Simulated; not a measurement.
Defect migration in spinel ZnGa2O4: interstitial O, charge state -2. Method: PBE, PAW (plane waves to 420 eV).

Settings: 56 host sites, the relaxed PBE lattice, the Γ point alone, smearing 0.01 eV, spin-restricted, no image-charge correction. No zero-point or tunnelling terms. The charge state is imposed; whether it is stable for some Fermi level was not computed. Sites that were not tried may lie lower.

Barriers: single points on a 2×2×2 k-point mesh shifted by half a step at the bands' geometries.

Relaxed starting cell (atoms counted from 1):

```
CELL_PARAMETERS angstrom
      8.44821     0.00000     0.00000
      0.00000     8.44821     0.00000
      0.00000     0.00000     8.44821
ATOMIC_POSITIONS crystal
  Zn 0.00427 0.00211 0.49714
  Zn 0.24097 0.72702 0.24801
  Ga 0.37448 0.12758 0.37167
  Ga 0.62023 0.87615 0.37316
  Ga 0.87321 0.87395 0.12645
  Ga 0.12958 0.11528 0.11268
  O  0.11267 0.88223 0.11333
  O  0.36856 0.13196 0.13929
  O  0.61301 0.11382 0.38540
  O  0.16155 0.30409 0.00175
  O  0.38256 0.88608 0.38400
  O  0.36855 0.35996 0.36728
  O  0.88798 0.11176 0.11042
  O  0.13334 0.14768 0.35157
  Zn 0.01088 0.48758 0.01163
  Zn 0.24093 0.25121 0.77222
  Ga 0.39089 0.63006 0.86917
  Ga 0.63165 0.37402 0.87756
  Ga 0.87322 0.37278 0.62527
  Ga 0.12121 0.62537 0.63718
  O  0.11265 0.38589 0.61701
  O  0.36651 0.63922 0.63537
  O  0.62568 0.61386 0.88535
  O  0.13604 0.86340 0.63581
  O  0.40639 0.39670 0.87214
  O  0.36650 0.86387 0.86001
  O  0.87793 0.60832 0.62215
  O  0.14088 0.63434 0.86489
  Zn 0.50097 0.99806 0.00077
  Zn 0.74586 0.75252 0.74671
  Ga 0.87434 0.11682 0.86992
  Ga 0.12122 0.86207 0.87386
  Ga 0.36931 0.87828 0.62094
  Ga 0.62023 0.12606 0.62308
  O  0.61026 0.88842 0.61080
  O  0.85947 0.13459 0.63054
  O  0.09906 0.07901 0.85614
  O  0.63825 0.36078 0.63356
  O  0.87793 0.87707 0.89091
  O  0.86241 0.35744 0.86296
  O  0.38256 0.11521 0.61314
  O  0.63701 0.13237 0.86092
  Zn 0.50097 0.49847 0.50117
  Zn 0.75066 0.25072 0.24849
  Ga 0.87433 0.62932 0.38242
  Ga 0.12959 0.38662 0.38394
  Ga 0.35259 0.38600 0.11321
  Ga 0.63166 0.62166 0.12521
  O  0.61317 0.38511 0.11411
  O  0.86242 0.63626 0.14179
  O  0.09909 0.64302 0.42021
  O  0.63825 0.86566 0.13845
  O  0.88798 0.38881 0.38745
  O  0.85948 0.86867 0.36464
  O  0.40642 0.62710 0.10251
  O  0.63701 0.63831 0.36686
  O  0.16158 0.49751 0.19509
```
Cell charge -2.

End state 1 differs by these moves (Å; atoms that move under 0.08 Å are left out):

```csv
atom,element,Δx,Δy,Δz
1,Zn,0.05,-0.23,-0.01
2,Zn,-0.01,0.07,0.10
5,Ga,-0.11,0.04,-0.08
6,Ga,0.00,-0.04,0.08
10,O,-0.08,0.20,0.87
12,O,-0.05,0.00,-0.07
14,O,0.04,-0.15,0.08
15,Zn,-0.01,0.10,0.07
16,Zn,0.05,-0.01,-0.23
17,Ga,-0.11,-0.08,0.04
20,Ga,0.00,0.08,-0.04
21,O,0.04,0.08,-0.15
23,O,-0.11,-0.04,-0.03
24,O,0.13,0.24,0.28
25,O,-0.13,-0.12,0.06
26,O,0.05,-0.06,0.09
31,Ga,0.06,0.08,-0.01
32,Ga,0.07,0.10,0.10
33,Ga,0.06,-0.01,0.08
34,Ga,0.09,-0.01,-0.01
37,O,0.13,0.28,0.24
39,O,0.05,0.09,-0.06
45,Ga,0.20,0.04,-0.18
46,Ga,-0.07,-0.20,-0.20
47,Ga,0.20,-0.18,0.04
48,Ga,-0.11,0.00,0.00
50,O,-0.15,0.07,-0.18
51,O,-0.08,0.87,0.20
52,O,-0.11,-0.03,-0.04
53,O,-0.05,-0.07,0.00
54,O,-0.13,0.06,-0.12
55,O,-0.15,-0.18,0.07
57,O,-0.61,0.46,0.46
```

What is the computed forward and backward barriers to end state 1 (PBE, PAW)?

forward 0.21 eV, backward 0.21 eV; at the saddle point atom 57 has neighbours Ga at 1.82; 2 Zn at 2.03 Å. The saddle point's order was not checked, and it lies on a symmetry element of the cell, where a band can be held.
